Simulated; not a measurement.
AlN under load (space group P6_3mc), r2SCAN with spin-orbit coupling, rigid bands. Condition of this run: hydrostatic pressure of 4.5 GPa (compression positive) (the target of the relaxation). Band gap 5.01 eV, N_c = 4.47e18 cm⁻³ and N_v = 5.85e19 cm⁻³ at 300 K, conductivity masses along z (a = (3.09, 0.00, 0.00) Å; b = (-1.55, 2.68, 0.00) Å; c = (0.00, 0.00, 4.94) Å) of 0.315 mₑ (electrons) and 0.401 mₑ (holes). Take k_BT = 0.02585 eV.

Task: Find the intrinsic carrier density and the intrinsic Fermi level.

Result: n_i = √(N_c N_v) exp(−E_g/2k_BT) = 1.62e19 × exp(−96.90) = 1.3e-23 cm⁻³. The level lies (k_BT/2) ln(N_v/N_c) = 33 meV from mid-gap (positive towards the conduction band). Each 0.1 eV added to the gap lowers n_i by a factor of 6.9.

Task: What thermal injection velocity √(2k_BT/πm) limits a ballistic channel along the direction named?

Result: 9.59e6 cm/s for electrons and 8.50e6 cm/s for holes, a ratio of √(m_h/m_e) = 1.13, for dilute carriers.

Task: A film of it is 8 nm thick, with its normal along the direction named. Estimate the confinement energies in an infinite well.

Result: ħ²π²/(2m t²) = 0.376 eV·nm²/(m/mₑ × t²) gives 18.7 meV for electrons and 14.7 meV for holes, so the gap would widen to about 5.04 eV. Finite barriers and nonparabolic bands lower this, and with several valleys or bands the heaviest mass along the normal sets the lowest level, not this average.

Rigid bands with the computed gap; masses take one relaxation time for all states. Geometry: cell and atoms relaxed with PBEsol.
